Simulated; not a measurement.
Reference: monolayer SnSe in a hypothetical litharge-type structure (P4/nmm, not the puckered orthorhombic layer of real SnSe), PBEsol, rigid bands (plane waves, PAW, scalar-relativistic); axes and stresses refer to this cell.

```
SnSe
1.0
    5.08264     0.00000     0.00000
    0.00000     5.08264     0.00000
    0.00000     0.00000    18.79633
Sn Se
2 2
Direct
  0.50000   0.00000   0.56505
  0.00000   0.50000   0.43495
  0.00000   0.00000   0.50000
  0.50000   0.50000   0.50000
```

The hole conductivity mass is 0.42 mₑ. The electron conductivity mass is 0.94 mₑ and the band gap is 1.07 eV.

After one change the values are hole conductivity mass 0.21 mₑ; electron conductivity mass 1.75 mₑ; band gap 0.62 eV. What was changed between the two runs?
A. biaxial strain +2 %
B. biaxial strain -3 %
C. biaxial strain +5 %
D. biaxial strain +1 %

B, biaxial strain -3 %

Masses are for dilute carriers at 300 K, harmonic means over directions unless an axis is named. Spin-orbit coupling is left out unless a row names it; without it hole values can be off for these elements. The structure type is held under load, also where the real crystal would transform.
